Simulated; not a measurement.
The structure below was relaxed with r2SCAN (plane waves to 500 eV, PAW, spin-orbit coupling left out), earlier PAW set.

```
CELL_PARAMETERS angstrom
      3.40797     0.00000     0.00000
     -1.70398     2.95139     0.00000
      0.00000     0.00000     3.45029
ATOMIC_POSITIONS crystal
  Ta 0.00000 0.00000 0.50000
  As 0.66667 0.33333 0.00000
```

**Question.** Find the space group and the Wyckoff positions.

**Answer.** Space group P-6m2 (No. 187); a = 3.4080 Å, b = 3.4080 Å, c = 3.4503 Å, α = 90.00°, β = 90.00°, γ = 120.00°

| atom | site | symmetry | x | y | z |
|---|---|---|---|---|---|
| Ta | 1b | -6m2 | 0.0000 | 0.0000 | 0.5000 |
| As | 1e | -6m2 | 0.6667 | 0.3333 | 0.0000 |

**Question.** Describe the coordination.

**Answer.** The crystal has 2 atoms in its conventional cell. Conventional cell: a = b = 3.4080 Å, c = 3.4503 Å, α = β = 90.00°, γ = 120.00°. Ta sees 6 As at 2.617 Å and 6 Ta at 3.408 Å, with 2 more Ta at 3.450 Å along c. As is coordinated by 6 Ta at 2.617 Å (trigonal prismatic). (Neighbours: up to the widest gap in distance over summed covalent radii, below 1.35, at either atom.)

Spin-orbit coupling, missing from the scalar runs, can matter with Ta. Whether these cells are dynamically stable was not tested. All final runs are without spin polarisation. The cell was made from TaN by this change: N → As; the result is a hypothetical phase, not in the database extracts checked.

The program is a code for electronic structure.
